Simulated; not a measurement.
**orthorhombic CsPbBr3: the defect Ni_Pb**

The numbers are results of PBE, PAW (plane waves to 420 eV), not measurements. The supercell holds 80 host sites (2×1×2 repeats of a cell of 20 atoms), with a 1×2×1 shifted k-point sampling for the final energies. Site at the start: the Pb site. Finite-size correction: monopole term and site-potential alignment. Dielectric constants: PBE linear response of the host. Host gap at this level: 2.13 eV. Finite-size and sampling errors can reach tenths of an eV here.  Spin–orbit coupling is left out, which matters for these heavy elements, and no Hubbard U is applied to the open shells. Each state is the lowest found from its start.

In at least one state atoms left their starting sites on relaxation (a large move, or an atom on the emptied site), so the name describes the start.

Charges with a result: +1, 0, −1. Others weren't obtained, and one of them could lie lower, also by skipping a charge.

| charge | moment (μB) | point group | largest move off a lattice site (Å) | image correction with alignment (eV) | above the lowest spin state (eV) |
|---|---|---|---|---|---|
| +1† | fractional | – | 0.75 | -0.06 | 0.00 |
| +1† | fractional | – | 0.75 | -0.06 | 0.00 |
| 0 | 2.0 | C1 | 0.60 | 0.00 | 0.00 |
| 0† | not spin-polarised | – | 0.73 | 0.00 | 0.74 |
| −1 | 1.0 | C1 | 1.71 | 0.11 | 0.00 |

† Not settled in this cell, so no level is given: charge +1: fractional moment, carriers not clearly localised, level within 0.1 eV of a band edge or past it.

Point groups are those of the whole cell at tolerances of 0.03 and 0.1 Å ("near" where only the looser one holds); none is given for unsettled states.

Starting moments that weren't kept: charge +1 began with 3 μB and ended with 1.2.

Transition levels above the valence-band maximum: ε(0/−1) = 0.92 eV. With a charge missing or unsettled, these needn't be thermodynamic levels.

Flagged in the runs: a host whose relaxation on this sampling wasn't shown to rest, a strain field that reaches the edge of the cell.

All states together cost very roughly 19 core-hours.
